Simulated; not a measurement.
Worked example: self-consistent single point of a (110) slab of CsCl (cut from a parent of space group no. 221; 8 atoms in the cell) in the unnamed code

Level of theory: PBE (plane waves, PAW; the unnamed code).

Input:

Unnamed-code input:
```yaml
crystal:
  lattice:
    - [4.140600, 0.000000, 0.000000]
    - [0.000000, 5.855693, 0.000000]
    - [0.000000, 0.000000, 22.783481]
  atoms:
    - { symbol: Cs, position: [0.000000, 0.250000, 0.307240] }
    - { symbol: Cl, position: [0.500000, 0.750000, 0.307240] }
    - { symbol: Cs, position: [0.000000, 0.750000, 0.435745] }
    - { symbol: Cl, position: [0.500000, 0.250000, 0.435745] }
    - { symbol: Cs, position: [0.000000, 0.250000, 0.564255] }
    - { symbol: Cl, position: [0.500000, 0.750000, 0.564255] }
    - { symbol: Cs, position: [0.000000, 0.750000, 0.692760] }
    - { symbol: Cl, position: [0.500000, 0.250000, 0.692760] }
basis:
  ecutwfc: 420.0
kpoints:
  mp_grid:
    grid: [5, 3, 1]
hamiltonian:
  xc: pbe
  pseudopotentials:
    kind: paw
scf:
  occupations:
    method: fermi_dirac
    width: 0.02
output:
  forces: true
  eigenvalues: true
  stress: true
```

Output, abridged:

```
WARN dft: RAYON_NUM_THREADS=1 ignored (pool sized by the plan → 1); use --threads N
Pseudopotentials: kind: paw
Pseudopotential: Cs, paw, valence charge 9
Pseudopotential: Cl, paw, valence charge 7
Crystal: 8 atoms, lattice volume = 552.410 Å³
Basis set: ecut = 420 eV, 10715 PW (Γ), exchange–correlation on 60×80×320 points (8 copies of the dense FFT grid, shifted against one another)
Bands: 40, of which v1, the nominal top of the filled ones, is band 32 counted from 1 (31 counted from 0)
Symmetry: 8 space group operations
Space group: Pmma (ITA 51), of the structure as read, at distance tolerance 8.2e-5 Å
k-points: 6 of 15
Initial density: superposition of atomic densities (neutral atoms: chi_scale 0, normalization atom), corrected by the library's trained network
Initial wavefunctions: pseudopotential atomic-orbital guess
Eigensolver: davidson
Functional: x = pbe(κ = 0.804, μ = 0.2195149727645171), c = pbe(β = 0.06672455060314922)
SCF iter   1: F=—  HF=-27016.103215 eV  |F-HF|=—  |Δ(HF+E_count)|=         —  Δρ=4.32e-4  dr2=2.76e-3  ethr=1.77e-3  ⟨swp⟩=13.7  Hψ=1483  notcnv=0  defer=1
all-band conjugate gradients solve this SCF's bands
preconditioner: auto → Resta (q_TF=auto, 1.905 Å⁻¹)
SCF iter   2: F=—  HF=-27016.104966 eV  |F-HF|=—  |Δ(HF+E_count)|=   1.75e-3  Δρ=2.32e-4  dr2=6.79e-4  ethr=4.31e-6  ⟨swp⟩=3.2  Hψ=567  notcnv=0  defer=16
SCF iter   3: F=—  HF=-27016.105788 eV  |F-HF|=—  |Δ(HF+E_count)|=   8.22e-4  Δρ=9.97e-5  dr2=7.77e-5  ethr=1.06e-6  ⟨swp⟩=3.3  Hψ=455  notcnv=0  defer=16
SCF iter   4: F=—  HF=-27016.105880 eV  |F-HF|=—  |Δ(HF+E_count)|=   9.24e-5  Δρ=2.74e-5  dr2=6.18e-6  ethr=1.21e-7  ⟨swp⟩=2.0  Hψ=434  notcnv=0  defer=16
SCF iter   5: F=—  HF=-27016.105888 eV  |F-HF|=—  |Δ(HF+E_count)|=   7.29e-6  Δρ=6.51e-6  dr2=2.29e-7  ethr=9.66e-9  ⟨swp⟩=2.3  Hψ=410  notcnv=0  defer=16
SCF iter   6: F=-27016.105889 eV  HF=-27016.105889 eV  |F-HF|=1.18e-8  |Δ(HF+E_count)|=   1.56e-6  Δρ=1.04e-6  dr2=1.09e-8  ethr=1.56e-10  ⟨swp⟩=14.5  Hψ=1235  notcnv=0
SCF 1 converged in 6 iterations: F = -27016.105889 eV  dr2 = 1.09e-8
SCF converged after 6 iterations
Free energy (F): -27016.105889 eV
Harris-Foulkes:  -27016.105889 eV  (|F-HF|=1.18e-8)
Internal energy: -27016.105889 eV  (E = F + TS)
E sigma→0 (E₀):  -27016.105889 eV
Fermi energy:    1.211640 eV
--- Per-component energies (eV) ---
  E_band       = -491.046405
  E_kinetic    = 1216.177224
  E_local      = -16085.835845  (includes V_loc(G=0)·N_el)
  E_nonlocal   = 234.067684
  E_hartree    = 7606.894834
  E_xc         = -1129.674221
  E_vxc        = -998.919714  (∫ρ·V_xc dr)
  E_paw        = -22903.972089  (= ΣΔE_a)
  E_vpaw       = -70.331375  (= ΣTr[D̂ρ^β])
  E_aug_tail   = 0.000354  (compensation charges beyond the density's cutoff)
  E_ewald      = 4046.236170
  E_smearing   = -0.000000  (= −TS)
  E_closure    = -0.000000  (closes the sum)
  Σ components = -27016.105889   (vs F -27016.105889, Δ=0.00e0)
--- Forces (eV/Å), atoms counted from 1 ---
  atom   1  Cs     0.00000000     0.00000000    -0.01898643
  atom   2  Cl     0.00000000     0.00000000    -0.00610577
  atom   3  Cs     0.00000000     0.00000000    -0.04431677
  atom   4  Cl     0.00000000     0.00000000    -0.06697702
  atom   5  Cs     0.00000000     0.00000000     0.04431677
  atom   6  Cl     0.00000000     0.00000000     0.06697702
  atom   7  Cs     0.00000000     0.00000000     0.01898643
  atom   8  Cl     0.00000000     0.00000000     0.00610577
  max |Σ_I F_I| component: 1.73e-17 eV/Å
--- Stress (GPa, compression-positive) ---
        0.470565       0.000000       0.000000
        0.000000      -0.386150       0.000000
        0.000000       0.000000       0.158208
  P = ⅓ Tr σ = 0.0809 GPa (0.809 kbar)
  The stress holds the Pulay correction. Without it, at fixed plane waves, as pw.x and ABINIT print it: P = 0.0805 GPa
--- Band table (eV; the first three rows and the last of 6) ---
  k-point 0: bands = ["-20.9195", "-20.9186", "-20.5768", "-20.5048", "-13.4752", "-13.4368", "-13.0763", "-13.0727", "-7.9506", "-7.8936", "-7.8474", "-7.8035", "-7.5368", "-7.4529", "-7.3977", "-7.3945", "-7.2525", "-7.1800", "-7.0473", "-6.9390", [...]
  k-point 1: bands = ["-20.9148", "-20.9146", "-20.5592", "-20.5230", "-13.4951", "-13.4770", "-13.1098", "-13.1080", "-7.8781", "-7.8717", "-7.7339", "-7.6663", "-7.4963", "-7.4237", "-7.3834", "-7.3824", "-7.1627", "-7.1577", "-7.0162", "-6.9610", [...]
  k-point 2: bands = ["-20.8959", "-20.8953", "-20.5520", "-20.4825", "-13.4705", "-13.4127", "-13.0608", "-13.0576", "-7.9008", "-7.8289", "-7.8246", "-7.7418", "-7.6509", "-7.6482", "-7.4799", "-7.4590", "-7.2859", "-7.2221", "-7.2031", "-7.1583", [...]
  k-point 5: bands = ["-20.8543", "-20.8542", "-20.4962", "-20.4634", "-13.4347", "-13.3872", "-13.0318", "-13.0314", "-8.0951", "-8.0944", "-7.8954", "-7.8439", "-7.7795", "-7.7107", "-7.7028", "-7.6941", "-7.4402", "-7.3939", "-7.0866", "-7.0572", [...]
```

The run converged in 6 iterations.

The starting cell has typed, rounded lattice constants, without a prior relaxation at this level. The slab is cut from that crystal, and its faces are unrelaxed. Its lattice was rescaled by up to half a per cent. Spin polarisation is off, though cut faces can carry moments; a gap of a slab can lie between surface states.
